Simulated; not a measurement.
The parent structure is Cs₂AgBiBr₆ (space group Fm-3m, No. 225; a = 11.479 Å). Axes: x, y, z lie along the cube axes.

Structures relaxed with Kohn–Sham DFT with the PBE functional, run with PAW and 420 eV plane waves, spin-orbit coupling left out.

Base:

Simulated powder pattern, Cu Kα1, λ = 1.54056 Å (kinematic, ideal powder, no thermal factors, no anomalous dispersion; the 10 strongest lines at most, above 2 %, up to 2θ = 90°):

```json
[
 {"2θ (°)": "15.43", "I/Imax (%)": "23", "hkl": "(200)"},
 {"2θ (°)": "21.88", "I/Imax (%)": "71", "hkl": "(220)"},
 {"2θ (°)": "26.88", "I/Imax (%)": "33", "hkl": "(222)"},
 {"2θ (°)": "31.14", "I/Imax (%)": "100", "hkl": "(400)"},
 {"2θ (°)": "38.38", "I/Imax (%)": "34", "hkl": "(422)"},
 {"2θ (°)": "44.62", "I/Imax (%)": "73", "hkl": "(440)"},
 {"2θ (°)": "55.41", "I/Imax (%)": "25", "hkl": "(444)"},
 {"2θ (°)": "60.28", "I/Imax (%)": "18", "hkl": "(642)"},
 {"2θ (°)": "73.77", "I/Imax (%)": "33", "hkl": "(840)"},
 {"2θ (°)": "82.21", "I/Imax (%)": "25", "hkl": "(844)"}
]
```

The change: the cell is compressed by 2.25 % along z with no lateral relaxation; the atoms relax in the strained cell.

After the change:

Simulated powder pattern, Cu Kα1, λ = 1.54056 Å (kinematic, ideal powder, no thermal factors, no anomalous dispersion; the 10 strongest lines at most, above 2 %, up to 2θ = 90°):

```tsv
2θ (°)	I/Imax (%)	hkl
21.88	36	(220)
22.14	69	(202)
27.09	48	(222)
31.14	100	(400)
31.88	47	(004)
38.54	34	(422)
44.62	37	(440)
45.16	70	(404)
55.87	37	(444)
82.60	25	(844)
```

The indices refer to the base's conventional cell; one index is shown for lines that coincide. The space group is now I4/mmm (No. 139).

No phonon test of stability was made.
